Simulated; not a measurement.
AlN under load (space group P6_3mc), PBEsol with spin-orbit coupling, rigid bands. Condition of this run: uniaxial stress zz = 2 GPa (compression positive) (the target of the relaxation). Band gap 4.08 eV, N_c = 4.27e18 cm⁻³ and N_v = 5.43e19 cm⁻³ at 300 K, conductivity masses along x (a = (3.12, 0.00, 0.00) Å; b = (-1.56, 2.70, 0.00) Å; c = (0.00, 0.00, 4.95) Å) of 0.310 mₑ (electrons) and 3.51 mₑ (holes). Take k_BT = 0.02585 eV.

### Question
Find the intrinsic carrier density and the intrinsic Fermi level.

### Answer
n_i = √(N_c N_v) exp(−E_g/2k_BT) = 1.52e19 × exp(−78.91) = 8.2e-16 cm⁻³. The level lies (k_BT/2) ln(N_v/N_c) = 33 meV from mid-gap (positive towards the conduction band). Each 0.1 eV added to the gap lowers n_i by a factor of 6.9.

### Question
A film of it is 3 nm thick, with its normal along the direction named. Estimate the confinement energies in an infinite well.

### Answer
ħ²π²/(2m t²) = 0.376 eV·nm²/(m/mₑ × t²) gives 135 meV for electrons and 11.9 meV for holes, so the gap would widen to about 4.23 eV. Finite barriers and nonparabolic bands lower this, and with several valleys or bands the heaviest mass along the normal sets the lowest level, not this average.

### Question
What thermal injection velocity √(2k_BT/πm) limits a ballistic channel along the direction named?

### Answer
9.66e6 cm/s for electrons and 2.87e6 cm/s for holes, a ratio of √(m_h/m_e) = 3.36, for dilute carriers.

Rigid bands with the computed gap; masses take one relaxation time for all states.
